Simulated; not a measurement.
Start of a relaxation of (AlP)8/(GaAs)2 wurtzite (11-20) superlattice on GaAs (AlP and GaAs held in this type, which need not be the stable form):

```yaml
crystal:
  lattice:
    - [7.01270, 0.00000, 0.00000]
    - [0.00000, 6.67414, 0.00000]
    - [0.00000, 0.00000, 19.13982]
  atoms:
    - { symbol: Al, position: [0.00000, 0.00000, 0.00000] }
    - { symbol: P, position: [0.00000, 0.37600, 0.00000] }
    - { symbol: Al, position: [0.66667, 0.50000, 0.00000] }
    - { symbol: P, position: [0.66667, 0.87600, 0.00000] }
    - { symbol: Al, position: [0.50000, 0.00000, 0.09855] }
    - { symbol: P, position: [0.50000, 0.37600, 0.09855] }
    - { symbol: Al, position: [0.16667, 0.50000, 0.09855] }
    - { symbol: P, position: [0.16667, 0.87600, 0.09855] }
    - { symbol: Al, position: [0.00000, 0.00000, 0.19710] }
    - { symbol: P, position: [0.00000, 0.37600, 0.19710] }
    - { symbol: Al, position: [0.66667, 0.50000, 0.19710] }
    - { symbol: P, position: [0.66667, 0.87600, 0.19710] }
    - { symbol: Al, position: [0.50000, 0.00000, 0.29564] }
    - { symbol: P, position: [0.50000, 0.37600, 0.29564] }
    - { symbol: Al, position: [0.16667, 0.50000, 0.29564] }
    - { symbol: P, position: [0.16667, 0.87600, 0.29564] }
    - { symbol: Al, position: [0.00000, 0.00000, 0.39419] }
    - { symbol: P, position: [0.00000, 0.37600, 0.39419] }
    - { symbol: Al, position: [0.66667, 0.50000, 0.39419] }
    - { symbol: P, position: [0.66667, 0.87600, 0.39419] }
    - { symbol: Al, position: [0.50000, 0.00000, 0.49274] }
    - { symbol: P, position: [0.50000, 0.37600, 0.49274] }
    - { symbol: Al, position: [0.16667, 0.50000, 0.49274] }
    - { symbol: P, position: [0.16667, 0.87600, 0.49274] }
    - { symbol: Al, position: [0.00000, 0.00000, 0.59129] }
    - { symbol: P, position: [0.00000, 0.37600, 0.59129] }
    - { symbol: Al, position: [0.66667, 0.50000, 0.59129] }
    - { symbol: P, position: [0.66667, 0.87600, 0.59129] }
    - { symbol: Al, position: [0.50000, 0.00000, 0.68984] }
    - { symbol: P, position: [0.50000, 0.37600, 0.68984] }
    - { symbol: Al, position: [0.16667, 0.50000, 0.68984] }
    - { symbol: P, position: [0.16667, 0.87600, 0.68984] }
    - { symbol: Ga, position: [0.00000, 0.00000, 0.79201] }
    - { symbol: As, position: [0.00000, 0.37600, 0.79201] }
    - { symbol: Ga, position: [0.66667, 0.50000, 0.79201] }
    - { symbol: As, position: [0.66667, 0.87600, 0.79201] }
    - { symbol: Ga, position: [0.50000, 0.00000, 0.89782] }
    - { symbol: As, position: [0.50000, 0.37600, 0.89782] }
    - { symbol: Ga, position: [0.16667, 0.50000, 0.89782] }
    - { symbol: As, position: [0.16667, 0.87600, 0.89782] }
```

These are PBE (plane waves to 420 eV, PAW) values and carry that method's errors. No spin–orbit coupling. Its k-point mesh 5×5×2, Fermi–Dirac width 0.01 eV.

Held fixed: cell quantities a, b, angles; free forces relaxed under 0.02 eV/Å.

What does it relax into, and how much energy is released?

The energy falls by 0.351 eV, and the end has space group Pca2_1, which the start had and the run cannot lower.

```yaml
crystal:
  lattice:
    - [7.01270, 0.00000, 0.00000]
    - [0.00000, 6.67414, 0.00000]
    - [0.00000, 0.00000, 19.24732]
  atoms:
    - { symbol: Al, position: [0.99577, 0.00606, 0.00089] }
    - { symbol: P, position: [0.99367, 0.37351, 0.00030] }
    - { symbol: Al, position: [0.67089, 0.50606, 0.00089] }
    - { symbol: P, position: [0.67300, 0.87351, 0.00030] }
    - { symbol: Al, position: [0.49914, 0.00391, 0.09808] }
    - { symbol: P, position: [0.49410, 0.37442, 0.09812] }
    - { symbol: Al, position: [0.16752, 0.50391, 0.09808] }
    - { symbol: P, position: [0.17257, 0.87442, 0.09812] }
    - { symbol: Al, position: [0.00038, 0.00297, 0.19688] }
    - { symbol: P, position: [0.99406, 0.37428, 0.19661] }
    - { symbol: Al, position: [0.66629, 0.50297, 0.19688] }
    - { symbol: P, position: [0.67261, 0.87428, 0.19661] }
    - { symbol: Al, position: [0.50051, 0.00282, 0.29546] }
    - { symbol: P, position: [0.49391, 0.37410, 0.29561] }
    - { symbol: Al, position: [0.16616, 0.50282, 0.29546] }
    - { symbol: P, position: [0.17276, 0.87410, 0.29561] }
    - { symbol: Al, position: [0.00051, 0.00282, 0.39437] }
    - { symbol: P, position: [0.99391, 0.37410, 0.39423] }
    - { symbol: Al, position: [0.66616, 0.50282, 0.39437] }
    - { symbol: P, position: [0.67276, 0.87410, 0.39423] }
    - { symbol: Al, position: [0.50038, 0.00297, 0.49295] }
    - { symbol: P, position: [0.49406, 0.37428, 0.49322] }
    - { symbol: Al, position: [0.16629, 0.50297, 0.49295] }
    - { symbol: P, position: [0.17261, 0.87428, 0.49322] }
    - { symbol: Al, position: [0.99914, 0.00391, 0.59176] }
    - { symbol: P, position: [0.99410, 0.37442, 0.59172] }
    - { symbol: Al, position: [0.66752, 0.50391, 0.59176] }
    - { symbol: P, position: [0.67257, 0.87442, 0.59172] }
    - { symbol: Al, position: [0.49577, 0.00606, 0.68894] }
    - { symbol: P, position: [0.49367, 0.37351, 0.68954] }
    - { symbol: Al, position: [0.17089, 0.50606, 0.68894] }
    - { symbol: P, position: [0.17300, 0.87351, 0.68954] }
    - { symbol: Ga, position: [0.00748, 0.99489, 0.79085] }
    - { symbol: As, position: [0.99812, 0.37305, 0.79191] }
    - { symbol: Ga, position: [0.65918, 0.49489, 0.79085] }
    - { symbol: As, position: [0.66855, 0.87305, 0.79191] }
    - { symbol: Ga, position: [0.50748, 0.99489, 0.89898] }
    - { symbol: As, position: [0.49812, 0.37305, 0.89793] }
    - { symbol: Ga, position: [0.15918, 0.49489, 0.89898] }
    - { symbol: As, position: [0.16855, 0.87305, 0.89793] }
```
